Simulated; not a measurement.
Consider Y in the hcp (Mg type) structure (space group P6_3/mmc, No. 194; a = 3.652 Å, c = 5.703 Å; relaxed with 0.1 eV smearing). Axes: x lies along a and z along c of the hexagonal cell.

Computed with Kohn–Sham DFT with the PBE functional, run with PAW and 420 eV plane waves, no spin-orbit coupling.

Base values:

The shortest interatomic distance comes out as 3.546 Å.

One thing is altered: the cell is compressed by 1.50 % along x with no lateral relaxation, atoms relaxed at fixed cell.

Task: What happens to the shortest interatomic distance?

Result: The shortest interatomic distance falls by 0.0127 Å, from 3.546 Å to 3.534 Å.

Task: What does the calculation give for the stress after the change?

Result: The stress (xx, yy, zz, yz, xz, xy; compression positive) is (1.1, 0.4, 0.3, 0.0, 0.0, 0.0) GPa.

Task: Estimate the effect on the largest internal atomic displacement.

Result: The largest internal atomic displacement comes out as 0.011 Å.

Task: Predict the new energy relative to the base.

Result: The energy rises by 1.8 meV/atom.

The cells carry an imposed strain or load. Stability against distortions was not tested. All final runs are without spin polarisation.
